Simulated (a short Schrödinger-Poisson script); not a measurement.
# MOS inversion layer, ZrO2 on p-type In0.53Ga0.47As

Structure: MOS inversion layer, ZrO2 on p-type In0.53Ga0.47As, at 400 K.

| layer | material | thickness (nm) | Na (cm⁻³) |
|---|---|---|---|
| 1 | ZrO2 | 11.3 | - |
| 2 | In0.53Ga0.47As | 760 | 2.8e17 |

The device is made up for the run: typed textbook-type constants, with dimensions and the other settings drawn at random. ZrO2: permittivity 25, conduction-band edge (eV) 1.91, gap (eV) 5.7, electron mass (mₑ) 0.3. In0.53Ga0.47As: permittivity 13.9, conduction-band edge (eV) 0, gap (eV) 0.74, Nv at 300 K (cm⁻³) 7.7e18.

Channel valleys (confinement mass, in-plane density-of-states mass, number): Γ 0.041, 0.041, 1. At the gate the conduction-band edge of layer 1 lies 2.17 eV − eVg above the Fermi level of the channel; the field vanishes at the back. Gaps are held at their typed values at every temperature. Mesh 0.03 nm at interfaces.

From a short Schrödinger-Poisson script (our own, NumPy): 1D Poisson equation in equilibrium, electrons quantum, Hartree (BenDaniel-Duke, 12 states a valley, the channel's in-plane mass for all, wave functions ending at the dielectric), parabolic valleys, classical holes, full ionisation, no traps, pinning or gate leakage.

```
Vg (V)  electrons (cm⁻²)  C (μF/cm²)  Γ E0 (meV)  Γ E1 (meV)
------  ----------------  ----------  ----------  ----------
0.1               8.95e6       0.255       387.8       473.3
0.2               7.32e7       0.230       312.7       409.0
0.3               6.83e8       0.212       234.8       340.3
0.4               6.71e9       0.215       155.5       269.0
0.5              5.79e10       0.333        79.5       200.1
0.6              2.71e11       0.596        20.0       147.2
0.7              6.54e11       0.760       -22.2       111.5
0.8              1.12e12       0.838       -56.3        83.9
0.9              1.63e12       0.883       -86.8        60.1
1                2.17e12       0.915      -115.4        38.7
1.1              2.73e12       0.942      -142.5        19.2
```

Subbands count from the Fermi level.
